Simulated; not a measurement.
We look at the energy of configuration A over configuration B. The value is E(A) − E(B).

Cell A: a periodic stack of composition Al32Ga32As64, 4.33 g/cm³, strained in plane, with a, b and their angle held at those of GaAs (zinc blende, F-43m); spin state with PBE: run without spin, k-point mesh 3×3×2.
```yaml
crystal:
  lattice:
    - [11.49285, 0.00000, 0.00008]
    - [0.00000, 11.49285, 0.00001]
    - [0.00016, 0.00002, 22.88551]
  atoms:
    - { symbol: Al, position: [0.00001, 0.00001, 0.00061] }
    - { symbol: As, position: [0.12501, 0.12499, 0.06292] }
    - { symbol: Al, position: [0.24999, 0.24999, 0.00061] }
    - { symbol: As, position: [0.37501, 0.37498, 0.06289] }
    - { symbol: Al, position: [0.25002, 0.00000, 0.12524] }
    - { symbol: As, position: [0.37505, 0.12502, 0.18749] }
    - { symbol: Al, position: [0.00000, 0.25003, 0.12521] }
    - { symbol: As, position: [0.12497, 0.37505, 0.18748] }
    - { symbol: Al, position: [0.99989, 0.99989, 0.24968] }
    - { symbol: As, position: [0.12450, 0.12541, 0.31183] }
    - { symbol: Al, position: [0.25008, 0.25007, 0.24973] }
    - { symbol: As, position: [0.37500, 0.37508, 0.31207] }
    - { symbol: Ga, position: [0.24993, 0.00000, 0.37446] }
    - { symbol: As, position: [0.37537, 0.12540, 0.43671] }
    - { symbol: Al, position: [0.99981, 0.24993, 0.37448] }
    - { symbol: As, position: [0.12493, 0.37494, 0.43654] }
    - { symbol: Al, position: [0.00000, 0.50000, 0.00060] }
    - { symbol: As, position: [0.12500, 0.62501, 0.06289] }
    - { symbol: Al, position: [0.25002, 0.75000, 0.00061] }
    - { symbol: As, position: [0.37500, 0.87500, 0.06292] }
    - { symbol: Al, position: [0.25000, 0.50000, 0.12519] }
    - { symbol: As, position: [0.37502, 0.62496, 0.18747] }
    - { symbol: Al, position: [0.99996, 0.74995, 0.12521] }
    - { symbol: As, position: [0.12497, 0.87495, 0.18746] }
    - { symbol: Al, position: [0.99997, 0.49998, 0.24978] }
    - { symbol: As, position: [0.12497, 0.62495, 0.31208] }
    - { symbol: Al, position: [0.24988, 0.74991, 0.24972] }
    - { symbol: As, position: [0.37535, 0.87458, 0.31188] }
    - { symbol: Al, position: [0.24994, 0.49997, 0.37442] }
    - { symbol: As, position: [0.37498, 0.62499, 0.43653] }
    - { symbol: Al, position: [0.00004, 0.75000, 0.37433] }
    - { symbol: As, position: [0.12418, 0.87499, 0.43688] }
    - { symbol: Al, position: [0.49999, 0.99998, 0.00061] }
    - { symbol: As, position: [0.62498, 0.12500, 0.06289] }
    - { symbol: Al, position: [0.74999, 0.25000, 0.00060] }
    - { symbol: As, position: [0.87499, 0.37501, 0.06289] }
    - { symbol: Al, position: [0.74997, 0.99998, 0.12518] }
    - { symbol: As, position: [0.87494, 0.12503, 0.18744] }
    - { symbol: Al, position: [0.50002, 0.25002, 0.12521] }
    - { symbol: As, position: [0.62501, 0.37501, 0.18748] }
    - { symbol: Al, position: [0.50007, 0.00009, 0.24976] }
    - { symbol: As, position: [0.62513, 0.12498, 0.31208] }
    - { symbol: Al, position: [0.75003, 0.25002, 0.24974] }
    - { symbol: As, position: [0.87501, 0.37496, 0.31210] }
    - { symbol: Al, position: [0.75014, 0.00013, 0.37443] }
    - { symbol: As, position: [0.87535, 0.12465, 0.43673] }
    - { symbol: Al, position: [0.50011, 0.25008, 0.37428] }
    - { symbol: As, position: [0.62504, 0.37500, 0.43651] }
    - { symbol: Al, position: [0.50000, 0.49999, 0.00060] }
    - { symbol: As, position: [0.62500, 0.62499, 0.06290] }
    - { symbol: Al, position: [0.75000, 0.74999, 0.00061] }
    - { symbol: As, position: [0.87501, 0.87499, 0.06289] }
    - { symbol: Al, position: [0.75000, 0.50000, 0.12521] }
    - { symbol: As, position: [0.87499, 0.62497, 0.18750] }
    - { symbol: Al, position: [0.50001, 0.74999, 0.12521] }
    - { symbol: As, position: [0.62502, 0.87497, 0.18749] }
    - { symbol: Al, position: [0.50004, 0.50003, 0.24975] }
    - { symbol: As, position: [0.62500, 0.62501, 0.31210] }
    - { symbol: Al, position: [0.75001, 0.74998, 0.24976] }
    - { symbol: As, position: [0.87497, 0.87501, 0.31207] }
    - { symbol: Al, position: [0.75006, 0.50003, 0.37439] }
    - { symbol: As, position: [0.87503, 0.62505, 0.43651] }
    - { symbol: Al, position: [0.50006, 0.75002, 0.37448] }
    - { symbol: As, position: [0.62511, 0.87504, 0.43654] }
    - { symbol: Al, position: [0.99996, 0.00017, 0.49937] }
    - { symbol: As, position: [0.12459, 0.12471, 0.56193] }
    - { symbol: Ga, position: [0.24985, 0.24997, 0.49949] }
    - { symbol: As, position: [0.37498, 0.37500, 0.56209] }
    - { symbol: Ga, position: [0.24994, 0.00012, 0.62472] }
    - { symbol: As, position: [0.37499, 0.12497, 0.68747] }
    - { symbol: Ga, position: [0.00010, 0.24994, 0.62479] }
    - { symbol: As, position: [0.12498, 0.37498, 0.68751] }
    - { symbol: Ga, position: [0.00003, 0.99998, 0.75028] }
    - { symbol: As, position: [0.12502, 0.12499, 0.81296] }
    - { symbol: Ga, position: [0.24999, 0.24995, 0.75024] }
    - { symbol: As, position: [0.37499, 0.37498, 0.81292] }
    - { symbol: Ga, position: [0.25003, 0.99998, 0.87562] }
    - { symbol: As, position: [0.37499, 0.12499, 0.93851] }
    - { symbol: Ga, position: [0.99999, 0.25002, 0.87561] }
    - { symbol: As, position: [0.12500, 0.37500, 0.93851] }
    - { symbol: Ga, position: [0.99998, 0.50002, 0.49939] }
    - { symbol: As, position: [0.12493, 0.62501, 0.56209] }
    - { symbol: Ga, position: [0.25001, 0.75001, 0.49939] }
    - { symbol: As, position: [0.37500, 0.87500, 0.56209] }
    - { symbol: Ga, position: [0.24997, 0.50003, 0.62478] }
    - { symbol: As, position: [0.37500, 0.62501, 0.68752] }
    - { symbol: Ga, position: [0.99987, 0.75006, 0.62475] }
    - { symbol: As, position: [0.12498, 0.87504, 0.68748] }
    - { symbol: Ga, position: [0.00000, 0.50000, 0.75022] }
    - { symbol: As, position: [0.12501, 0.62499, 0.81292] }
    - { symbol: Ga, position: [0.24996, 0.75004, 0.75023] }
    - { symbol: As, position: [0.37502, 0.87500, 0.81292] }
    - { symbol: Ga, position: [0.25000, 0.49999, 0.87561] }
    - { symbol: As, position: [0.37501, 0.62499, 0.93850] }
    - { symbol: Ga, position: [0.00003, 0.74998, 0.87562] }
    - { symbol: As, position: [0.12501, 0.87500, 0.93851] }
    - { symbol: Ga, position: [0.50001, 0.99989, 0.49941] }
    - { symbol: As, position: [0.62505, 0.12489, 0.56210] }
    - { symbol: Ga, position: [0.74996, 0.25004, 0.49944] }
    - { symbol: As, position: [0.87510, 0.37497, 0.56209] }
    - { symbol: Ga, position: [0.75011, 0.99987, 0.62479] }
    - { symbol: As, position: [0.87505, 0.12495, 0.68754] }
    - { symbol: Ga, position: [0.50004, 0.24998, 0.62474] }
    - { symbol: As, position: [0.62501, 0.37500, 0.68750] }
    - { symbol: Ga, position: [0.49999, 0.00001, 0.75022] }
    - { symbol: As, position: [0.62498, 0.12500, 0.81292] }
    - { symbol: Ga, position: [0.75003, 0.24997, 0.75024] }
    - { symbol: As, position: [0.87499, 0.37501, 0.81292] }
    - { symbol: Ga, position: [0.74998, 0.00001, 0.87561] }
    - { symbol: As, position: [0.87500, 0.12500, 0.93850] }
    - { symbol: Ga, position: [0.49998, 0.24999, 0.87561] }
    - { symbol: As, position: [0.62499, 0.37500, 0.93850] }
    - { symbol: Ga, position: [0.50001, 0.49999, 0.49943] }
    - { symbol: As, position: [0.62503, 0.62503, 0.56207] }
    - { symbol: Ga, position: [0.75009, 0.75004, 0.49947] }
    - { symbol: As, position: [0.87538, 0.87536, 0.56191] }
    - { symbol: Ga, position: [0.75003, 0.49998, 0.62474] }
    - { symbol: As, position: [0.87502, 0.62500, 0.68748] }
    - { symbol: Ga, position: [0.49999, 0.75000, 0.62476] }
    - { symbol: As, position: [0.62501, 0.87501, 0.68750] }
    - { symbol: Ga, position: [0.50000, 0.50000, 0.75024] }
    - { symbol: As, position: [0.62501, 0.62501, 0.81292] }
    - { symbol: Ga, position: [0.75003, 0.75002, 0.75024] }
    - { symbol: As, position: [0.87501, 0.87499, 0.81295] }
    - { symbol: Ga, position: [0.75000, 0.50001, 0.87561] }
    - { symbol: As, position: [0.87500, 0.62500, 0.93850] }
    - { symbol: Ga, position: [0.50001, 0.75000, 0.87561] }
    - { symbol: As, position: [0.62500, 0.87499, 0.93850] }
```

Cell B: a periodic stack of composition Al32Ga32As64, 4.33 g/cm³, strained in plane, with a, b and their angle held at those of GaAs (zinc blende, F-43m); spin state with PBE: run without spin, k-point mesh 3×3×2.
```xyz
128
Lattice="11.4928 0.0000 0.0000 0.0000 11.4928 0.0000 0.0000 0.0000 22.8847" Properties=species:S:1:pos:R:3 pbc="T T T"
Al     0.0000     0.0000     0.0144
As     1.4366     1.4366     1.4399
Al     2.8732     2.8732     0.0144
As     4.3098     4.3098     1.4399
Al     2.8732     0.0000     2.8658
As     4.3098     1.4366     4.2909
Al     0.0000     2.8732     2.8658
As     1.4366     4.3098     4.2909
Al     0.0000     0.0000     5.7160
As     1.4366     1.4366     7.1419
Al     2.8732     2.8732     5.7160
As     4.3098     4.3098     7.1419
Al     2.8732     0.0000     8.5673
As     4.3098     1.4366     9.9883
Al     0.0000     2.8732     8.5673
As     1.4366     4.3098     9.9883
Al     0.0000     5.7464     0.0144
As     1.4366     7.1830     1.4399
Al     2.8732     8.6196     0.0144
As     4.3098    10.0562     1.4399
Al     2.8732     5.7464     2.8658
As     4.3098     7.1830     4.2909
Al     0.0000     8.6196     2.8658
As     1.4366    10.0562     4.2909
Al     0.0000     5.7464     5.7160
As     1.4366     7.1830     7.1419
Al     2.8732     8.6196     5.7160
As     4.3098    10.0562     7.1419
Al     2.8732     5.7464     8.5673
As     4.3098     7.1830     9.9883
Al     0.0000     8.6196     8.5673
As     1.4366    10.0562     9.9883
Al     5.7464     0.0000     0.0144
As     7.1830     1.4366     1.4399
Al     8.6196     2.8732     0.0144
As    10.0562     4.3098     1.4399
Al     8.6196     0.0000     2.8658
As    10.0562     1.4366     4.2909
Al     5.7464     2.8732     2.8658
As     7.1830     4.3098     4.2909
Al     5.7464     0.0000     5.7160
As     7.1830     1.4366     7.1419
Al     8.6196     2.8732     5.7160
As    10.0562     4.3098     7.1419
Al     8.6196     0.0000     8.5673
As    10.0562     1.4366     9.9883
Al     5.7464     2.8732     8.5673
As     7.1830     4.3098     9.9883
Al     5.7464     5.7464     0.0144
As     7.1830     7.1830     1.4399
Al     8.6196     8.6196     0.0144
As    10.0562    10.0562     1.4399
Al     8.6196     5.7464     2.8658
As    10.0562     7.1830     4.2909
Al     5.7464     8.6196     2.8658
As     7.1830    10.0562     4.2909
Al     5.7464     5.7464     5.7160
As     7.1830     7.1830     7.1419
Al     8.6196     8.6196     5.7160
As    10.0562    10.0562     7.1419
Al     8.6196     5.7464     8.5673
As    10.0562     7.1830     9.9883
Al     5.7464     8.6196     8.5673
As     7.1830    10.0562     9.9883
Ga     0.0000     0.0000    11.4280
As     1.4366     1.4366    12.8629
Ga     2.8732     2.8732    11.4280
As     4.3098     4.3098    12.8629
Ga     2.8732     0.0000    14.2975
As     4.3098     1.4366    15.7332
Ga     0.0000     2.8732    14.2975
As     1.4366     4.3098    15.7332
Ga     0.0000     0.0000    17.1689
As     1.4366     1.4366    18.6035
Ga     2.8732     2.8732    17.1689
As     4.3098     4.3098    18.6035
Ga     2.8732     0.0000    20.0384
As     4.3098     1.4366    21.4781
Ga     0.0000     2.8732    20.0384
As     1.4366     4.3098    21.4781
Ga     0.0000     5.7464    11.4280
As     1.4366     7.1830    12.8629
Ga     2.8732     8.6196    11.4280
As     4.3098    10.0562    12.8629
Ga     2.8732     5.7464    14.2975
As     4.3098     7.1830    15.7332
Ga     0.0000     8.6196    14.2975
As     1.4366    10.0562    15.7332
Ga     0.0000     5.7464    17.1689
As     1.4366     7.1830    18.6035
Ga     2.8732     8.6196    17.1689
As     4.3098    10.0562    18.6035
Ga     2.8732     5.7464    20.0384
As     4.3098     7.1830    21.4781
Ga     0.0000     8.6196    20.0384
As     1.4366    10.0562    21.4781
Ga     5.7464     0.0000    11.4280
As     7.1830     1.4366    12.8629
Ga     8.6196     2.8732    11.4280
As    10.0562     4.3098    12.8629
Ga     8.6196     0.0000    14.2975
As    10.0562     1.4366    15.7332
Ga     5.7464     2.8732    14.2975
As     7.1830     4.3098    15.7332
Ga     5.7464     0.0000    17.1689
As     7.1830     1.4366    18.6035
Ga     8.6196     2.8732    17.1689
As    10.0562     4.3098    18.6035
Ga     8.6196     0.0000    20.0384
As    10.0562     1.4366    21.4781
Ga     5.7464     2.8732    20.0384
As     7.1830     4.3098    21.4781
Ga     5.7464     5.7464    11.4280
As     7.1830     7.1830    12.8629
Ga     8.6196     8.6196    11.4280
As    10.0562    10.0562    12.8629
Ga     8.6196     5.7464    14.2975
As    10.0562     7.1830    15.7332
Ga     5.7464     8.6196    14.2975
As     7.1830    10.0562    15.7332
Ga     5.7464     5.7464    17.1689
As     7.1830     7.1830    18.6035
Ga     8.6196     8.6196    17.1689
As    10.0562    10.0562    18.6035
Ga     8.6196     5.7464    20.0384
As    10.0562     7.1830    21.4781
Ga     5.7464     8.6196    20.0384
As     7.1830    10.0562    21.4781
```

Plane-wave PAW calculations with the program, its default PAW set, cutoff 420 eV, 500 eV for r2SCAN. The structures are at rest with PBE, within the held lattices; other levels are single points on them. Neutral cells; Fermi-Dirac smearing of at most 0.10 eV in the solids, energies taken to zero width. The lattices are those relaxed with PBE or held as stated, so at other levels the solids can be strained, which adds to the spread. Larger cells are relaxed from a start prepared with the learned potential CHGNet, on a coarser mesh till forces fall under 0.03 eV/Å, which some starts already meet. A dispersion term (D3(BJ), or D4 for r2SCAN) was computed beside these levels and is taken off wherever the name lacks it. Static lattices, no vibrational contributions. No structure search was made; lower ones may exist. Values are for these cell sizes. Cell B has symmetry P-4m2 and got no random move, so less symmetric positions, which may lie lower, weren't tried.

Levels: PBE, PBE+D3(BJ), r2SCAN, r2SCAN+D4.

### Question
Do the levels agree on which is lower?

### Answer
too close to call: PBE (0.02), PBE+D3(BJ) (0.02), r2SCAN (0.02), r2SCAN+D4 (0.02) (values in eV; within 0.05 eV of zero counts as too close to call). The levels span only 0.00 eV, too little to tell them apart.
